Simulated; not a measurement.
Given:

End structure of H on the unreconstructed (100) surface of rock-salt YN (top plane N + Y), one in a 2x2 cell, started at the site 'top Y':

```
CELL_PARAMETERS angstrom
      6.93821     0.00000     0.00000
      0.00000     6.93821     0.00000
      0.00000     0.00000    26.50000
ATOMIC_POSITIONS crystal
  N  0.00000 0.00000 0.36517
  N  0.00000 0.50000 0.36517
  N  0.50000 0.00000 0.36517
  N  0.50000 0.50000 0.36517
  Y  0.25000 0.25000 0.36358
  Y  0.25000 0.75000 0.36358
  Y  0.75000 0.25000 0.36358
  Y  0.75000 0.75000 0.36358
  N  0.25000 0.25000 0.45255
  N  0.25000 0.75000 0.45255
  N  0.75000 0.25000 0.45255
  N  0.75000 0.75000 0.45255
  Y  0.00000 0.00000 0.45359
  Y  0.00000 0.50000 0.45359
  Y  0.50000 0.00000 0.45359
  Y  0.50000 0.50000 0.45359
  N  0.00000 0.00000 0.54754
  N  0.00000 0.50000 0.54679
  N  0.50000 0.00000 0.54530
  N  0.50000 0.50000 0.54754
  Y  0.25116 0.24884 0.54685
  Y  0.25116 0.75116 0.54685
  Y  0.74884 0.24884 0.54685
  Y  0.74884 0.75116 0.54685
  N  0.24843 0.25157 0.63435
  N  0.24843 0.74843 0.63435
  N  0.75157 0.25157 0.63435
  N  0.75157 0.74843 0.63435
  Y  0.00000 0.00000 0.63772
  Y  0.00000 0.50000 0.63660
  Y  0.50000 0.00000 0.64312
  Y  0.50000 0.50000 0.63772
  H  0.50000 0.00000 0.72490
```

Model: 33-atom slab, 7.2 Å thick at the start under the adsorbate (thin: gaps and levels are the slab's own), 3x3x1 mesh, Fermi-Dirac 0.01 eV, dipole correction, 16 atoms held, the rest relaxed; symmetry of the start imposed; spin-polarised, no spin-orbit, no U, no dispersion correction. The slab shows no gap on its mesh.

A negative energy means that adsorption releases energy.

Problem. Estimate the adsorption energy against ½ H2(g) that PBE returns for this input.

Solution. 1.70 eV

Problem. Predict the work function of the top face from PBE.

Solution. 5.02 eV

Problem. What is the computed magnetic moment of the cell (PBE)?

Solution. 0.52 μB

Problem. Estimate the shift of the top vacuum level against the same slab when clean that PBE returns for this input.

Solution. 1.68 eV
